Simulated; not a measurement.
Terminations of the (0001) surface of hcp Ru, measured from the surface 'clean 1x1'. Atoms come from or go to: Au: fcc Au, Fe: bcc Fe, ferromagnetic, Ga: alpha gallium, Ge: germanium, Mg: hcp Mg, Nb: bcc Nb, Pt: fcc Pt, Ru: hcp Ru, Se: trigonal Se, Zn: hcp Zn. ΔE is the energy of forming the row's surface from that one (negative: more stable at these reservoirs); the vacuum level's shift is aligned on the shared bottom. No zero-point or thermal terms. These are constructed structures in small cells; real faces may alloy, dewet or reconstruct in larger ones, and not all known structures of the face are among them. Slabs of about 11 Å, Fermi-Dirac smearing of 0.1 eV. Bottom of the slabs: a bare face, its two planes held. Relaxed from the named starts with such symmetry as they have, on meshes of like density; energies extrapolated to zero smearing; spin only where a row says so; no spin-orbit coupling, no U. Brackets mark spin-polarised runs, whose order is one that fits the cell. A dash marks a value that is undefined for that row (no clear gap, or no work function of a gapped slab) or was not read reliably on its mesh.

All values below come from PBE (plane waves to 420 eV, PAW).

```
surface                                                                               atoms added per 1x1  ΔE per 1x1 (eV)  shift of the vacuum level (eV)  work function (eV)
-----------------------------------------------------------------------------------  --------------------  ---------------  ------------------------------  ------------------
a pseudomorphic layer of Au in the other hollow                                                     +1 Au            -0.41                            0.03                5.02
(√3x√3)R30° layer of Se, one a cell, on the site that continues the host's stacking             +0.333 Se            -0.83                           -0.06                4.93
a pseudomorphic layer of Mg in the other hollow                                                     +1 Mg            -0.35                           -0.82                4.17
a pseudomorphic layer of Au in the host's stacking                                                  +1 Au            -0.41                            0.05                5.04
a layer of Ga in place of the second plane                                                   +1 Ga, -1 Ru            -0.08                            0.27                5.22
(√3x√3)R30° surface alloy, Au on one Ru site of the top plane                        +0.333 Au, -0.333 Ru              ___                            0.24                5.20
a pseudomorphic layer of Zn in the other hollow                                                     +1 Zn            -0.72                           -0.46                4.52
a layer of Pt in place of the third plane                                                    +1 Pt, -1 Ru             0.04                           -0.07                4.94
a layer of Ge in place of the third plane                                                    +1 Ge, -1 Ru              ___                            0.01                5.05
a layer of Nb in place of the second plane                                                   +1 Nb, -1 Ru              ___                           -0.27                4.70
a pseudomorphic layer of Fe in the other hollow [spin, 2.7 μB a cell]                               +1 Fe              ___                           -0.50                4.48
(√3x√3)R30°, one Ru site of the top plane empty                                                 -0.333 Ru              ___                           -0.61                4.35
```

**Question.** What belongs in the gaps?

**Answer.** 
- (√3x√3)R30° surface alloy, Au on one Ru site of the top plane, ΔE per 1x1 (eV): -0.12
- a layer of Ge in place of the third plane, ΔE per 1x1 (eV): 0.62
- a layer of Nb in place of the second plane, ΔE per 1x1 (eV): 0.10
- a pseudomorphic layer of Fe in the other hollow [spin, 2.7 μB a cell], ΔE per 1x1 (eV): 0.26
- (√3x√3)R30°, one Ru site of the top plane empty, ΔE per 1x1 (eV): 0.48
